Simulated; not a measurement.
A working input for Nd3Dy (P6_3/mmc, 8 atoms in the cell) (DFT, LDA (PW92), plane waves, default PAW files made with PBE):

Input:
```yaml
crystal:
  lattice:
    - [7.468336, 0.000000, 0.000000]
    - [-3.734168, 6.467769, 0.000000]
    - [0.000000, 0.000000, 5.844504]
  atoms:
    - { symbol: Nd, position_ang: [1.877148, 1.083772, 4.383378], spin: 3.0 }
    - { symbol: Nd, position_ang: [1.857020, 5.383997, 1.461126], spin: 3.0 }
    - { symbol: Nd, position_ang: [0.000000, 2.167543, 1.461126], spin: 3.0 }
    - { symbol: Nd, position_ang: [3.734168, 4.300226, 4.383378], spin: 3.0 }
    - { symbol: Nd, position_ang: [5.591188, 1.083772, 4.383378], spin: 3.0 }
    - { symbol: Nd, position_ang: [-1.857020, 5.383997, 1.461126], spin: 3.0 }
    - { symbol: Dy, position_ang: [3.734172, 2.155921, 1.461126], spin: 5.0 }
    - { symbol: Dy, position_ang: [-0.000004, 4.311848, 4.383378], spin: 5.0 }
basis:
  ecutwfc: 420.0
kpoints:
  mp_grid: { grid: [3, 3, 4] }
hamiltonian:
  xc: lda
  pseudopotentials: { kind: paw }
magnetization:
  spin_polarized: true
scf:
  occupations: { method: fermi_dirac, width: 0.1 }
output:
  forces: true
  eigenvalues: true
  stress: true
```

The run converged in 36 iterations: free energy E − TS (on the zero of these files) -63642.8447 eV; Fermi level (on the code's own zero) 11.10 eV; pressure -4.84 GPa; largest force (vector length) 0.041 eV/Å; size of the cell's spin moment 15.08 μB. Each of these slips is then made, one at a time:

(1)
```diff
-  mp_grid: { grid: [3, 3, 4] }
+  mp_grid: { grid: [1, 1, 1] }
```

(2)
```diff
-hamiltonian:
+hamiltonain:
```

(3)
magnetization.spin_polarized: true → default, and the `spin` entries of all atoms removed

Task: How does each altered input end?

Result: 
(1) A single k-point for a small metallic cell. The run converged in 73 iterations without an error; against the sound input the free energy goes down by 705 meV/atom, the pressure goes from -4.84 to -13.76 GPa, the largest force goes from 0.041 to 0.022 eV/Å and the size of the net moment goes from 1.89 to 1.33 μB/atom.

(2) A keyword that the program does not know. The program stopped before any SCF iteration.
```
Error: YAML parse error: error: line 19 column 1: unknown field `hamiltonain`, expected one of crystal, accuracy, basis, kpoints, hamiltonian, magnetization, projection, total_charge, correlation, batch, efield, external_charges, scf, relax, neb, saddle, md, ramp, phonons, dielectric, real_time, elastic, magnetic_configurations, gw, evaluate, workf [...]
```

(3) No spin polarisation for a cell with magnetic atoms. The run converged in 18 iterations without an error; against the sound input the free energy rises by 1.75 eV/atom, the pressure goes from -4.84 to -7.58 GPa, the largest force goes from 0.041 to 0.102 eV/Å and the net moment of 1.89 μB/atom is absent without spin.

The starting cell comes from a database of computed structures (which also holds hypothetical and non-ambient phases and stackings), without a prior relaxation at this level. Its lattice was rescaled by a random factor within 2.5 % of one. The magnetic order is the one reached from the typed start; others were not searched systematically. With U or open f shells several self-consistent states can exist. The f electrons are in the valence without U or exact exchange, which can misplace them near the Fermi level. Spin-orbit terms, which matter for f shells, are left out. The typed start has all moments parallel, but both spin-polarised runs ended ferrimagnetic, with the Nd moments opposite to those of Dy, so the net moment is a difference between the two. In the base run, with a pressure of about -5 GPa the cell is away from its equilibrium volume at this level. The program's pressure includes its estimate of the finite-basis (Pulay) stress.

Left out of this page: 4 runs of the series with a known weakness of the program.
